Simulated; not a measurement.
This concerns the formation energy of EuO (rock salt, Fm-3m) from the elements. Reaction: Eu (bcc) + 1/2 O2 (gas) → EuO (rock salt). A negative value means that the right-hand side lies lower. The value is per atom of the solid.

EuO (rock salt, Fm-3m), 2 atoms in the cell; metallic (partly filled levels) with PBE; spin state with PBE: net moment 6.9 μB a cell, k-point mesh 12×12×12 on the run's own vectors.
```yaml
crystal:
  lattice:
    - [0.00000, 2.53083, 2.53083]
    - [2.53083, 0.00000, 2.53083]
    - [2.53083, 2.53083, 0.00000]
  atoms:
    - { symbol: Eu, position: [0.00000, 0.00000, 0.00000] }
    - { symbol: O, position: [0.50000, 0.50000, 0.50000] }
```

Eu (bcc, Im-3m), 1 atom in the cell; spin state with PBE: net moment 7.3 μB a cell, k-point mesh 20×20×20 on the run's own vectors. Conventional cell: a = 4.3893 Å, b = 4.3893 Å, c = 4.3893 Å, α = 90.00°, β = 90.00°, γ = 90.00°.

An isolated O2 molecule (triplet) in a box of 11 × 11 × 13 Å.

All numbers come from an electronic-structure code, plane waves with PAW, the program's default PAW set, cutoff 420 eV, 500 eV for r2SCAN. The structures are at rest with PBE; other levels are single points on them. Neutral cells; Fermi-Dirac smearing of at most 0.10 eV in the solids, energies taken to zero width. The lattices are those relaxed with PBE, so at other levels the solids can be strained, which adds to the spread. A dispersion term (D3(BJ), or D4 for r2SCAN) was computed beside these levels and is taken off wherever the name lacks it. Static lattices, no vibrational contributions. The runs are scalar-relativistic, without spin-orbit coupling. Runs with 4f elements can settle in higher electronic states, so these values are less sure. Spin states are those reached from the starting moments, not proven ground states. Where moments are parallel, another order may lie lower.

Give the value at the level r2SCAN.

-3.06 eV/atom, for Eu (bcc) + 1/2 O2 (gas) → EuO (rock salt).

List the value at the remaining levels and say how far they part.


```json
[
 {"Level": "PBE", "value (eV/atom)": "-2.80", "less r2SCAN": "0.26"}
]
```

The levels shown span 0.26 eV/atom, from r2SCAN (-3.06) to PBE (-2.80).
